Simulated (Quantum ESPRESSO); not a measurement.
## A self-consistent single point of Be (P6_3/mmc, 2 atoms in the cell) with Quantum ESPRESSO

Method: PBE, PseudoDojo standard norm-conserving (PBE) pseudopotentials (plane waves; Quantum ESPRESSO).

The input file:

```fortran
&CONTROL
 calculation = 'scf'
 outdir = './out'
 pseudo_dir = './'
 tprnfor = .true.
 tstress = .true.
/
&SYSTEM
 ibrav = 0
 nat = 2
 ntyp = 1
 ecutwfc = 90
 occupations = 'smearing'
 smearing = 'fd'
 degauss = 0.0036749
/
&ELECTRONS
 conv_thr = 1.0d-8
 mixing_beta = 0.7
/
ATOMIC_SPECIES
Be     9.0122  Be.upf
ATOMIC_POSITIONS {angstrom}
Be    0.00000000    1.29266532    2.65001625
Be    1.11948101    0.64633266    0.88333875
K_POINTS {automatic}
13 13 8  0 0 0
CELL_PARAMETERS {bohr}
   4.23102502     0.00000000     0.00000000
  -2.11551251     3.66417515     0.00000000
   0.00000000     0.00000000     6.67707325
```

Output, abridged:

```
     Message from routine setup:
     using ibrav=0 with symmetry is DISCOURAGED, use correct ibrav instead
     G-vector sticks info
     --------------------
     sticks:   dense  smooth     PW     G-vecs:    dense   smooth      PW
     Sum         439     439    139                11951    11951    2033

     bravais-lattice index     =            0
     lattice parameter (alat)  =       4.2310  a.u.
     unit-cell volume          =     103.5161 (a.u.)^3
     number of atoms/cell      =            2
     number of atomic types    =            1
     number of electrons       =         8.00
     number of Kohn-Sham states=            8
     kinetic-energy cutoff     =      90.0000  Ry
     charge density cutoff     =     360.0000  Ry
     scf convergence threshold =      1.0E-08
     mixing beta               =       0.7000
     number of iterations used =            8  plain     mixing
     Exchange-correlation= PBE
                           (   1   4   3   4   0   0   0)

     crystal axes: (cart. coord. in units of alat)
               a(1) = (   1.000000   0.000000   0.000000 )
               a(2) = (  -0.500000   0.866025   0.000000 )
               a(3) = (   0.000000   0.000000   1.578122 )

     reciprocal axes: (cart. coord. in units 2 pi/alat)
               b(1) = (  1.000000  0.577350 -0.000000 )
               b(2) = (  0.000000  1.154701  0.000000 )
               b(3) = (  0.000000 -0.000000  0.633665 )

     ./Be.upf
     Pseudo is Norm-conserving, Zval =  4.0
     Using radial grid of 1358 points,  4 beta functions with:

     atomic species   valence    mass     pseudopotential
     Be                4.00     9.01220     Be( 1.00)

     24 Sym. Ops., with inversion, found (12 have fractional translation)

   Cartesian axes

     site n.     atom                  positions (alat units)
         1        Be     tau(   1) = (   0.0000000   0.5773503   1.1835914  )
         2        Be     tau(   2) = (   0.5000000   0.2886751   0.3945305  )

     number of k points=   105  Fermi-Dirac smearing, width (Ry)=  0.0037

     Number of k-points >= 100: set verbosity='high' to print them.

     Dense  grid:    11951 G-vectors     FFT dimensions: (  25,  25,  48)

     Initial potential from superposition of free atoms

     starting charge       7.9996, renormalised to       8.0000

     Self-consistent Calculation

     iteration #  1     ecut=    90.00 Ry     beta= 0.70
     Davidson diagonalization with overlap
     ethr =  1.00E-02,  avg # of iterations =  6.7

     Threshold (ethr) on eigenvalues was too large:
     Diagonalizing with lowered threshold

     Davidson diagonalization with overlap
     ethr =  3.78E-05,  avg # of iterations =  3.5

     total energy              =     -55.81828590 Ry
     estimated scf accuracy    <       0.00301907 Ry

     iteration #  2     ecut=    90.00 Ry     beta= 0.70
     Davidson diagonalization with overlap
     ethr =  3.77E-05,  avg # of iterations =  1.0

     total energy              =     -55.81829767 Ry
     estimated scf accuracy    <       0.00019372 Ry

     iteration #  3     ecut=    90.00 Ry     beta= 0.70
     Davidson diagonalization with overlap
     ethr =  2.42E-06,  avg # of iterations =  2.2

     total energy              =     -55.81830343 Ry
     estimated scf accuracy    <       0.00000015 Ry

     iteration #  4     ecut=    90.00 Ry     beta= 0.70
     Davidson diagonalization with overlap
     ethr =  1.87E-09,  avg # of iterations =  2.1

     End of self-consistent calculation

     Number of k-points >= 100: set verbosity='high' to print the bands.

     the Fermi energy is     8.9238 ev

!    total energy              =     -55.81830351 Ry
     estimated scf accuracy    <          1.3E-09 Ry
     smearing contrib. (-TS)   =      -0.00006071 Ry
     internal energy E=F+TS    =     -55.81824280 Ry

     The total energy is F=E-TS. E is the sum of the following terms:
     one-electron contribution =     -29.52642737 Ry
     hartree contribution      =       8.34205866 Ry
     xc contribution           =      -9.83846204 Ry
     ewald contribution        =     -24.79541205 Ry

     convergence has been achieved in   4 iterations

     Forces acting on atoms (cartesian axes, Ry/au):

     atom    1 type  1   force =     0.00000000   -0.00000000    0.00000000
     atom    2 type  1   force =     0.00000000    0.00000000    0.00000000

     Total force =     0.000000     Total SCF correction =     0.000000

          total   stress  (Ry/bohr**3)                   (kbar)     P=       50.17
   0.00039335  -0.00000000  -0.00000000           57.86       -0.00       -0.00
  -0.00000000   0.00039335   0.00000000           -0.00       57.86        0.00
  -0.00000000   0.00000000   0.00023642           -0.00        0.00       34.78

   JOB DONE.
```

The run converged in 4 iterations.

The starting cell comes from a database of computed structures (which also holds hypothetical and non-ambient phases and stackings), without a prior relaxation at this level. Its lattice was rescaled by a random factor within 2.5 % of one. With a pressure of about 5 GPa the cell is away from its equilibrium volume at this level.
